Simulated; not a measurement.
# Be: response to strain

Take Be in the hcp (Mg type) structure (space group P6_3/mmc, No. 194; a = 2.2627 Å, c = 3.5664 Å; relaxed with 0.1 eV smearing) as the base. Axes: x lies along a and z along c of the hexagonal cell.

Strains are applied to the cell and any free atomic positions relax.

Level of theory: PBE, spin-orbit coupling left out.

Candidates:
(a) uniaxial strain ε_zz = +0.50 %
(b) uniaxial strain ε_zz = −1.00 %
(c) uniaxial strain ε_zz = −2.50 %

Notes on the quantities. energy relative to the base: free energy F.

Q: Order them by energy relative to the base, lowest first.

A: (a) uniaxial strain ε_zz = +0.50 % (+0.2 meV/atom), (b) uniaxial strain ε_zz = −1.00 % (+1.0 meV/atom), (c) uniaxial strain ε_zz = −2.50 % (+6.1 meV/atom)

Stability against distortions was not tested.
